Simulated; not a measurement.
A set of related cells and their band gap.

Cell A: SnTe (rock salt, Fm-3m), 2 atoms in the cell, k-point mesh 10×10×10 on the run's own vectors.
```cif
data_Sn4Te4
_chemical_formula_sum 'Sn4 Te4'
_space_group_name_H-M_alt 'Fm-3m'
_space_group_IT_number 225
_space_group_name_Hall '-F 4 2 3'
_cell_length_a 6.41009
_cell_length_b 6.41009
_cell_length_c 6.41009
_cell_angle_alpha 90.000
_cell_angle_beta 90.000
_cell_angle_gamma 90.000
loop_
_atom_site_label
_atom_site_type_symbol
_atom_site_symmetry_multiplicity
_atom_site_Wyckoff_symbol
_atom_site_fract_x
_atom_site_fract_y
_atom_site_fract_z
_atom_site_occupancy
Sn1 Sn 4 a 0.00000 0.00000 0.00000 1
Te1 Te 4 b 0.50000 0.50000 0.50000 1
```
(The calculation used a cell of 2 atoms; values per cell refer to that cell.)

Cell B: PbTe (rock salt, Fm-3m), 2 atoms in the cell, k-point mesh 10×10×10 on the run's own vectors.
```xyz
2
Lattice="0.0000 3.2849 3.2849 3.2849 0.0000 3.2849 3.2849 3.2849 0.0000" Properties=species:S:1:pos:R:3 pbc="T T T"
Te     0.0000     0.0000     0.0000
Pb     3.2849     3.2849     3.2849
```

Plane-wave PAW calculations with the program, its PAW set soft_1, cutoff 420 eV. The structures are at rest with PBE. Neutral cells; Fermi-Dirac smearing of at most 0.05 eV in the solids, energies taken to zero width. Spin-orbit coupling is left out. A dispersion term ran beside these levels; it doesn't touch the electrons. Gaps are highest filled to lowest empty Kohn-Sham level on the run's k-point mesh, states of defects and surfaces included; edges off the mesh make the true gap smaller, and under 0.08 eV counts as none.

Question: Predict the band gap (eV) of each cell with PBE.

Answer: 
```json
[
 {"cell": "A", "PBE": "none"},
 {"cell": "B", "PBE": "0.83 (direct)"}
]
```

With PBE and no spin-orbit coupling, B has a clear gap, while the band edges of A lie only 0.05 eV apart on this mesh, which counts as none.
